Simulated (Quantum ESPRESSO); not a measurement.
## A self-consistent single point of BiP2O7 (P-1, 20 atoms in the cell) with Quantum ESPRESSO

Method of the run: PBEsol, PseudoDojo standard norm-conserving (PBESOL) pseudopotentials (plane waves; Quantum ESPRESSO).

This input was run:

```fortran
&CONTROL
    calculation = 'scf'
    prefix = 'run'
    outdir = './tmp'
    pseudo_dir = './'
    tprnfor = .true.
    tstress = .true.
/
&SYSTEM
    ibrav = 0
    nat = 20
    ntyp = 3
    ecutwfc = 85
    occupations = 'smearing'
    smearing = 'fd'
    degauss = 0.0073499
/
&ELECTRONS
    conv_thr = 1.0d-10
/
ATOMIC_SPECIES
Bi   208.9804  Bi.upf
P     30.9738  P.upf
O     15.9990  O.upf
ATOMIC_POSITIONS {crystal}
Bi    0.185010000    0.849330000    0.720200000
Bi    0.814990000    0.150670000    0.279800000
P     0.289820000    0.346180000    0.654000000
P     0.710180000    0.653820000    0.346000000
P     0.674950000    0.110890000    0.754370000
P     0.325050000    0.889110000    0.245630000
O     0.866500000    0.647490000    0.562420000
O     0.133500000    0.352510000    0.437580000
O     0.542170000    0.928570000    0.781180000
O     0.457830000    0.071430000    0.218820000
O     0.812260000    0.063500000    0.616180000
O     0.187740000    0.936500000    0.383820000
O     0.224410000    0.196510000    0.789160000
O     0.775590000    0.803490000    0.210840000
O     0.521240000    0.280180000    0.637050000
O     0.478760000    0.719820000    0.362950000
O     0.819810000    0.198740000    0.960720000
O     0.180190000    0.801260000    0.039280000
O     0.339860000    0.552130000    0.756800000
O     0.660140000    0.447870000    0.243200000
K_POINTS {automatic}
3 3 3  0 0 0
CELL_PARAMETERS {angstrom}
   6.543360000     0.000000000     0.000000000
  -0.267947000     6.772692000     0.000000000
  -2.150096000    -0.204763000     6.585751000
```

Output (repeated stretches shortened):

```
     Message from routine setup:
     using ibrav=0 with symmetry is DISCOURAGED, use correct ibrav instead
     G-vector sticks info
     --------------------
     sticks:   dense  smooth     PW     G-vecs:    dense   smooth      PW
     Sum        4287    4287   1147               208567   208567   28997

     bravais-lattice index     =            0
     lattice parameter (alat)  =      12.3652  a.u.
     unit-cell volume          =    1969.5366 (a.u.)^3
     number of atoms/cell      =           20
     number of atomic types    =            3
     number of electrons       =       134.00
     number of Kohn-Sham states=           80
     kinetic-energy cutoff     =      85.0000  Ry
     charge density cutoff     =     340.0000  Ry
     scf convergence threshold =      1.0E-10
     mixing beta               =       0.7000
     number of iterations used =            8  plain     mixing
     Exchange-correlation= PBESOL
                           (   1   4  10   8   0   0   0)

     crystal axes: (cart. coord. in units of alat)
               a(1) = (   1.000000   0.000000   0.000000 )
               a(2) = (  -0.040949   1.035048   0.000000 )
               a(3) = (  -0.328592  -0.031293   1.006478 )

     reciprocal axes: (cart. coord. in units 2 pi/alat)
               b(1) = (  1.000000  0.039563  0.327707 )
               b(2) = ( -0.000000  0.966139  0.030039 )
               b(3) = (  0.000000 -0.000000  0.993563 )

     ./Bi.upf
     Pseudo is Norm-conserving + core correction, Zval = 15.0
     Using radial grid of 1474 points,  8 beta functions with:

     ./P.upf
     Pseudo is Norm-conserving + core correction, Zval =  5.0
     Using radial grid of 1298 points,  6 beta functions with:

     ./O.upf
     Pseudo is Norm-conserving + core correction, Zval =  6.0
     Using radial grid of  936 points,  5 beta functions with:

     atomic species   valence    mass     pseudopotential
   [... lines left out ...]
        k(    1) = (   0.0000000   0.0000000   0.0000000), wk =   0.0740741
        k(    2) = (   0.0000000   0.0000000   0.3311877), wk =   0.1481481
        k(    3) = (   0.0000000   0.3220462   0.0100130), wk =   0.1481481
        k(    4) = (   0.0000000   0.3220462   0.3412007), wk =   0.1481481
        k(    5) = (   0.0000000   0.3220462  -0.3211747), wk =   0.1481481
        k(    6) = (   0.3333333   0.0131876   0.1092357), wk =   0.1481481
        k(    7) = (   0.3333333   0.0131876   0.4404234), wk =   0.1481481
        k(    8) = (   0.3333333   0.0131876  -0.2219521), wk =   0.1481481
        k(    9) = (   0.3333333   0.3352339   0.1192487), wk =   0.1481481
        k(   10) = (   0.3333333   0.3352339   0.4504364), wk =   0.1481481
        k(   11) = (   0.3333333   0.3352339  -0.2119391), wk =   0.1481481
        k(   12) = (   0.3333333  -0.3088586   0.0992227), wk =   0.1481481
        k(   13) = (   0.3333333  -0.3088586   0.4304104), wk =   0.1481481
        k(   14) = (   0.3333333  -0.3088586  -0.2319651), wk =   0.1481481

     Dense  grid:   208567 G-vectors     FFT dimensions: (  75,  75,  80)

     Initial potential from superposition of free atoms

     starting charge     133.9979, renormalised to     134.0000
     Self-consistent Calculation

     iteration #  1     ecut=    85.00 Ry     beta= 0.70
     Davidson diagonalization with overlap
     ethr =  1.00E-02,  avg # of iterations =  4.0

     total energy              =    -841.81805641 Ry
     estimated scf accuracy    <       4.85921644 Ry

     iteration #  2     ecut=    85.00 Ry     beta= 0.70
     Davidson diagonalization with overlap
     ethr =  3.63E-03,  avg # of iterations =  2.5

     total energy              =    -843.16797027 Ry
     estimated scf accuracy    <       4.87625191 Ry

     iteration #  3     ecut=    85.00 Ry     beta= 0.70
     Davidson diagonalization with overlap
     ethr =  3.63E-03,  avg # of iterations =  2.0

     total energy              =    -843.96758478 Ry
     estimated scf accuracy    <       0.63709804 Ry

   [... 14 blocks of this kind left out ...]

     iteration # 18     ecut=    85.00 Ry     beta= 0.70
     Davidson diagonalization with overlap
     ethr =  1.84E-13,  avg # of iterations =  2.0

     total energy              =    -844.09392967 Ry
     estimated scf accuracy    <          2.6E-10 Ry

     iteration # 19     ecut=    85.00 Ry     beta= 0.70
     Davidson diagonalization with overlap
     ethr =  1.84E-13,  avg # of iterations =  2.0
     End of self-consistent calculation

          k = 0.0000 0.0000 0.0000 ( 26079 PWs)   bands (ev):

   -18.4436 -18.3822 -18.3414 -18.3155 -18.2551 -18.2375 -18.2359 -18.2241
   -18.2040 -18.1981 -17.5972 -17.3169 -16.0865 -16.0752 -15.0940 -14.8713
   -14.3714 -14.3689 -14.3293 -14.1791 -14.1654 -14.1083 -13.9715 -13.9239
    -7.1949  -6.5875  -6.0127  -5.7465  -3.4982  -2.4224  -2.2895  -2.1148
    -2.1023  -1.8851  -1.5493  -1.5460  -1.4420  -1.4199  -1.1880  -0.8577
    -0.6667  -0.2178  -0.0677   0.2870   0.4538   0.5139   0.6952   0.7819
     0.9794   1.3524   1.3664   1.5515   1.5943   1.6793   1.7766   1.8930
     1.9482   2.1515   2.2432   2.3083   2.4702   2.6882   2.7165   2.7909
     2.9506   3.0052   3.3718   3.3992   8.9041   8.9527   8.9746   9.1698
     9.5592  10.0737  10.2808  11.6699  11.8842  12.1803  12.5321  12.8046

          k = 0.0000 0.0000 0.3312 ( 26073 PWs)   bands (ev):

   -18.4144 -18.3810 -18.3391 -18.3175 -18.2553 -18.2374 -18.2363 -18.2239
   -18.2031 -18.1988 -17.5424 -17.3880 -16.1645 -16.0929 -15.0533 -14.9488
   -14.3867 -14.3350 -14.2364 -14.2039 -14.1408 -14.0601 -13.9979 -13.9276
    -6.9866  -6.5671  -5.9201  -5.8872  -3.5346  -2.9456  -2.4572  -2.3755
    -2.0122  -1.8210  -1.7204  -1.5914  -1.3857  -1.3737  -1.0970  -0.8229
    -0.4462  -0.2953   0.1628   0.2913   0.4012   0.5755   0.6588   0.8119
     1.1568   1.3060   1.3333   1.3728   1.6425   1.7216   1.7459   1.9508
     2.0796   2.3550   2.3581   2.3924   2.4163   2.6533   2.7996   2.8811
     2.9567   3.0594   3.2403   3.4669   8.5387   8.5913   8.9704   9.1057
     9.4849   9.8478  10.8919  11.7029  11.9536  12.1013  12.3826  12.7534

   [... 12 blocks of this kind left out ...]

     the Fermi energy is     3.4271 ev

!    total energy              =    -844.09392967 Ry
     estimated scf accuracy    <          4.2E-11 Ry
     smearing contrib. (-TS)   =      -0.01687001 Ry
     internal energy E=F+TS    =    -844.07705965 Ry

     The total energy is F=E-TS. E is the sum of the following terms:
     one-electron contribution =    -432.92867411 Ry
     hartree contribution      =     286.70788938 Ry
   [... lines left out ...]
     atom    8 type  3   force =     0.00182188   -0.00454224    0.01206929
     atom    9 type  3   force =     0.00118022    0.01000273   -0.00342475
     atom   10 type  3   force =    -0.00118022   -0.01000273    0.00342475
     atom   11 type  3   force =    -0.00643517    0.00175309    0.00284289
     atom   12 type  3   force =     0.00643517   -0.00175309   -0.00284289
     atom   13 type  3   force =     0.00530793    0.00100737   -0.01019702
     atom   14 type  3   force =    -0.00530793   -0.00100737    0.01019702
     atom   15 type  3   force =    -0.00353093   -0.00475633    0.00339095
     atom   16 type  3   force =     0.00353093    0.00475633   -0.00339095
     atom   17 type  3   force =    -0.00892533   -0.00863728   -0.00823884
     atom   18 type  3   force =     0.00892533    0.00863728    0.00823884
     atom   19 type  3   force =    -0.00433637   -0.00608905   -0.00801332
     atom   20 type  3   force =     0.00433637    0.00608905    0.00801332

     Total force =     0.043704     Total SCF correction =     0.000020

          total   stress  (Ry/bohr**3)                   (kbar)     P=      -34.35
  -0.00022340  -0.00001168  -0.00000492          -32.86       -1.72       -0.72
  -0.00001168  -0.00024691  -0.00000126           -1.72      -36.32       -0.19
  -0.00000492  -0.00000126  -0.00023012           -0.72       -0.19      -33.85

   JOB DONE.
```

The run converged in 19 iterations.

The starting cell comes from a database of computed structures (which also holds hypothetical and non-ambient phases and stackings), without a prior relaxation at this level. With a pressure of about -3 GPa the cell is away from its equilibrium volume at this level. The run gives no clean gap (levels at the Fermi energy touch, overlap or are partly filled at this smearing), which alone does not show that the compound is a metal. The run was not spin-polarised, although the formula implies Bi(IV) with an odd electron per formula unit. A magnetic state, which could lie lower and open a gap, was not tried.

Cost on one core of a shared machine: roughly 30 min.
